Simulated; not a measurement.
Adsorption energy and surface dipole of F on the 1x1 (001) (indexed on the two-atom tetragonal cell) surface of TiAl (cut with top plane Al), one in a 2x2 cell, started at the site 'top Al', worked from the runs' numbers; total energies count from the potentials' own zero.

Calculation: r2SCAN, at the PBE geometry (plane waves to 500 eV, PAW).

Slab: 21 atoms, 7.9 Å thick at the start under the adsorbate (thin: gaps and levels are the slab's own); k 5x5x1, smearing 0.1 eV, dipole-corrected; single point; on the structure that PBE left under its start's symmetry; no spin, no spin-orbit, no U, no dispersion correction. At the end it is bonded to Al. In PBE it is, or lies within 0.03 eV of, the lowest of the starts that converged.

| quantity | value |
|---|---|
| slab with the adsorbate | -27333.387 eV |
| clean slab, same cell and mesh | -26521.816 eV |
| reference, ½ F2(g) | -806.853 eV |
| area of the cell | 31.93 Å² |
| change of the step from the bottom to the top vacuum level | 1.046 eV |

Problem. What is the adsorption energy against this reference?

Solution. E(slab + adsorbate) − E(slab) − E(reference) = -4.72 eV, so in this state the adsorbate is more stable than in the reference, at a coverage of 3.13 a nm².

Problem. What dipole does adsorption add to the slab along the outward normal (Helmholtz relation, ε₀ = 0.005526 e/(V·Å))?

Solution. p = −ε₀·A·ΔV = -0.185 e·Å = -0.89 D; its negative end points to the vacuum, which raises the vacuum level.
